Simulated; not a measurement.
Surface energy of the (100) surface of fcc Ir in its 1x1 cell (the real clean face reconstructs), outermost plane spacing 1.94 Å in the ideal cut, worked from total energies, which count from the potentials' own zero.

Calculation: r2SCAN, at the PBE geometry (plane waves to 500 eV, PAW).

Model: 6-atom slab, 9.7 Å thick at the start (thin: gaps and levels are the slab's own), 14x14x1 mesh, Fermi-Dirac 0.1 eV, dipole correction, single point; on the structure that PBE left under its start's symmetry; no spin, no spin-orbit, no U.

```tsv
quantity	value
slab, Ir6	-71689.3520 eV
bulk cell, Ir, on the slab's in-plane mesh	-11948.7125 eV
area of one face	7.492 Å²
```

Q: What surface energy follows, as the mean over the slab's two faces?

A: the slab holds N = 6 bulk cells, so E(slab) − N·E(bulk) = 2.923 eV. Divided by 2A = 14.98 Å² this is 195.1 meV/Å², and with 1 eV/Å² = 16.02 J/m², γ = 3.13 J/m².
